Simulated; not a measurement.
# A computed series for BP: response to strain

Start from BP in the zinc blende structure (space group F-43m, No. 216; a = 4.548 Å). Axes: x, y, z lie along the cube axes.

Strains are applied to the cell and any free atomic positions relax; under biaxial strain the out-of-plane vector relaxes too.

Computed with an electronic-structure code, PBE, PAW, cutoff 420 eV, no spin-orbit coupling.

Notes on the quantities. energy relative to the base: free energy F.

| case | gap character | out-of-plane strain | energy relative to the base |
|---|---|---|---|
| base | – | – | 0 meV/atom |
| biaxial strain −2.50 %, plane normal [111], relaxed out of plane | indirect, Γ → F–Γ (11 % along) | +0.51 % | +21 meV/atom |
| biaxial strain −1.67 %, plane normal [111], relaxed out of plane | indirect, Γ → F–Γ (17 % along) | +0.33 % | +9.4 meV/atom |
| biaxial strain −0.83 %, plane normal [111], relaxed out of plane | indirect, Γ → F–Γ (17 % along) | +0.16 % | +2.3 meV/atom |
| biaxial strain −0.42 %, plane normal [111], relaxed out of plane | indirect, Γ → F–Γ (17 % along) | +0.08 % | +0.6 meV/atom |
| biaxial strain +0.42 %, plane normal [111], relaxed out of plane | indirect, Γ → F–Γ (17 % along) | -0.08 % | +0.6 meV/atom |
| biaxial strain +0.83 %, plane normal [111], relaxed out of plane | indirect, Γ → F–Γ (17 % along) | -0.16 % | +2.2 meV/atom |
| biaxial strain +1.25 %, plane normal [111], relaxed out of plane | indirect, Γ → F–Γ (17 % along) | -0.23 % | +4.9 meV/atom |
| biaxial strain +2.08 %, plane normal [111], relaxed out of plane | indirect, Γ → F–Γ (17 % along) | -0.38 % | +13 meV/atom |
| biaxial strain +2.50 %, plane normal [111], relaxed out of plane | indirect, Γ → F–Γ (17 % along) | -0.45 % | +19 meV/atom |

No phonon test of stability was made. k-point labels follow each cell's own Brillouin zone.
